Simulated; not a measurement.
```yaml
crystal:
  lattice:
    - [0.00000, 3.09599, 3.09599]
    - [3.09599, 0.00000, 3.09599]
    - [3.09599, 3.09599, 0.00000]
  atoms:
    - { symbol: Te, position: [0.00000, 0.00000, 0.00000] }
    - { symbol: Sn, position: [0.50000, 0.50000, 0.50000] }
```

Rock-salt SnTe, compressed to about 4.5 GPa. No spin polarisation.

Calculations: r2SCAN, no spin-orbit coupling. k-mesh 13×13×13 (Γ-centred); smearing 0.05 eV (Fermi–Dirac).

Question: Predict the width of the top valence band, to about 0.1 eV.

Answer: 
```json
{
  "width_of_the_top_valence_band": "4.5 eV"
}
```

With Te present, leaving out spin-orbit coupling can shift gaps and masses markedly. No symmetry-breaking start was tried, so stability is untested.
